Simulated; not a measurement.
Starting geometry of a relaxation of a model of amorphous Al₂₈O₄₂Co, as a machine-learned potential (CHGNet) left it. It is a model cell: composition and starting density were chosen by hand, and all elements were melted together.

```
Al28CoO42
1.0
    9.18425     0.00000     0.00000
    0.00000     9.18425     0.00000
    0.00000     0.00000     9.18425
Al O Co
28 42 1
Direct
  0.08104   0.35286   0.55081
  0.26599   0.65868   0.98948
  0.52302   0.59433   0.20757
  0.97531   0.25745   0.17650
  0.48997   0.32548   0.40185
  0.76562   0.90130   0.57306
  0.76031   0.81225   0.29064
  0.56344   0.67284   0.50438
  0.22564   0.78082   0.56130
  0.72268   0.26750   0.00544
  0.92250   0.11084   0.77056
  0.97504   0.73379   0.80121
  0.80195   0.16074   0.40497
  0.21435   0.45653   0.25116
  0.38977   0.50046   0.68109
  0.34769   0.20573   0.09830
  0.94497   0.61209   0.45743
  0.13634   0.38845   0.88437
  0.24811   0.09985   0.76045
  0.08470   0.94933   0.03031
  0.34940   0.86603   0.24147
  0.60634   0.08939   0.19836
  0.59300   0.22073   0.69348
  0.82540   0.43679   0.74680
  0.84615   0.58704   0.06607
  0.75739   0.91322   0.95138
  0.59916   0.63126   0.86523
  0.47895   0.90757   0.73662
  0.59286   0.57501   0.67782
  0.76858   0.71585   0.47821
  0.90270   0.45581   0.57313
  0.22939   0.87528   0.39151
  0.11134   0.50225   0.40460
  0.08422   0.03176   0.85537
  0.85466   0.39537   0.07252
  0.57459   0.86812   0.57744
  0.40088   0.58912   0.86957
  0.93509   0.82245   0.99008
  0.52481   0.76635   0.30344
  0.36407   0.64645   0.54860
  0.12242   0.37712   0.10292
  0.77068   0.13875   0.61709
  0.64328   0.60118   0.05925
  0.60179   0.17033   0.38357
  0.41283   0.03592   0.18451
  0.82330   0.60478   0.85208
  0.08929   0.09019   0.16013
  0.54595   0.23844   0.07812
  0.10014   0.59892   0.90987
  0.20520   0.42834   0.69694
  0.79415   0.17465   0.19897
  0.59483   0.82932   0.87222
  0.67236   0.34289   0.82494
  0.96654   0.30930   0.80831
  0.88588   0.66442   0.24343
  0.04537   0.71763   0.60894
  0.83130   0.96446   0.40099
  0.23897   0.83353   0.07179
  0.56762   0.49870   0.36620
  0.69598   0.91911   0.13908
  0.46758   0.33289   0.59327
  0.78766   0.10186   0.91750
  0.27060   0.23818   0.91608
  0.98333   0.24613   0.38439
  0.33196   0.58669   0.16353
  0.13818   0.16224   0.60327
  0.28831   0.89704   0.70558
  0.46275   0.09647   0.75795
  0.33763   0.30855   0.27959
  0.85804   0.89517   0.74187
  0.12079   0.06484   0.39530
```

These are PBE, scalar-relativistic without spin-orbit coupling (plane waves to 420 eV, PAW) values and carry that method's errors. Sampling: the zone centre alone; Fermi-Dirac width 0.01 eV; collinear spin, started from moments on atoms; no Hubbard U, moments started parallel, and no other order was tried (at the end a net moment of 3.0 μB). The cell may change its volume, not its shape.

Neighbours within Al-Al 2.66 Å, Al-O 2.30 Å, Al-Co 2.72 Å, O-O 1.58 Å, O-Co 2.30 Å, Co-Co 2.77 Å count as bonded. Two cations that share two anions don't count as bonded, nor two that share one unless they lie closer than Al-Al 2.59 Å, Al-Co 2.64 Å, Co-Co 2.70 Å.

**Question.** What does the relaxation do?

**Answer.** The energy falls by 3 meV/atom in 11 steps, and the largest force component goes from 0.42 to 0.024 eV/Å. The calculation finished and met its thresholds. The volume changes by -1.0 %, to 766.9 Å³ (the energy change holds a step of up to some meV/atom where a fresh plane-wave basis is taken at the new cell). Stress components of up to 2.5 GPa stay. Mean coordination at one set of cut-offs (metal atoms count anions alone where O, N, F or Cl are present): Al 4.61 to 4.64, O 3.17 to 3.19, Co 4.00 to 4.00.

**Question.** How do the atoms move (Å, apart from the cell's own change and a common shift)?

**Answer.** 
```tsv
atom	dx	dy	dz
O41	0.16	-0.14	0.04
Al25	0.18	0.08	-0.07
Co71	-0.07	-0.06	0.14
O42	-0.01	0.15	0.03
O35	0.14	0.05	0.00
O49	-0.04	-0.06	0.11
O47	-0.09	-0.08	0.03
O48	-0.03	0.11	0.02
Al10	0.03	0.08	0.07
O69	0.02	0.01	0.11
O53	-0.02	0.09	0.07
Al16	-0.06	0.08	0.02
O43	0.10	-0.02	-0.02
Al23	0.00	0.01	0.10
O38	-0.08	-0.07	0.01
Al6	-0.02	-0.08	-0.03
O51	-0.04	0.08	-0.01
O46	0.03	0.01	-0.08
O65	0.06	-0.03	-0.04
Al22	-0.05	0.06	0.00
Al17	-0.01	-0.01	-0.08
O32	-0.01	-0.06	-0.04
Al27	0.05	-0.06	-0.02
Al3	0.07	-0.03	-0.03
Al12	-0.02	0.04	-0.06
O60	-0.03	0.06	0.00
Al5	0.02	0.00	0.07
O45	-0.03	0.05	-0.04
O67	-0.01	-0.06	0.03
O34	-0.03	-0.06	0.00
O68	0.02	-0.05	0.05
Al14	0.06	0.02	0.03
O64	-0.04	0.04	0.03
O61	0.00	0.00	0.07
Al4	0.03	-0.03	0.05
O55	0.05	0.04	0.01
Al26	-0.06	0.03	0.00
O63	0.00	-0.05	-0.04
O57	-0.06	0.02	0.01
O70	-0.03	0.05	-0.03
Al20	-0.03	-0.04	0.02
O62	-0.05	0.04	0.00
Al19	0.01	-0.05	-0.01
O31	-0.03	0.01	-0.05
O56	-0.02	0.02	-0.05
Al7	0.00	0.03	-0.04
O40	0.00	-0.03	-0.04
Al24	-0.01	-0.01	-0.05
O39	0.02	0.00	-0.05
Al13	-0.01	0.02	0.04
Al18	-0.01	-0.05	-0.01
O58	0.02	-0.01	-0.04
O30	-0.02	-0.02	-0.04
Al8	-0.01	-0.03	-0.03
O36	-0.03	-0.01	-0.03
O29	0.03	0.00	-0.04
Al28	0.00	-0.04	-0.01
Al9	-0.01	-0.02	-0.04
O52	-0.01	-0.04	0.01
O50	-0.03	0.03	-0.01
O37	0.02	-0.03	-0.02
O59	0.03	0.00	0.02
O33	0.01	0.03	-0.02
Al21	0.01	0.03	-0.02
O44	-0.01	-0.01	0.03
Al11	-0.02	0.00	-0.02
Al2	0.02	-0.02	-0.02
O54	-0.01	-0.01	-0.02
O66	0.00	0.01	0.02
Al1	-0.02	0.00	-0.01
Al15	-0.02	0.01	0.00
```
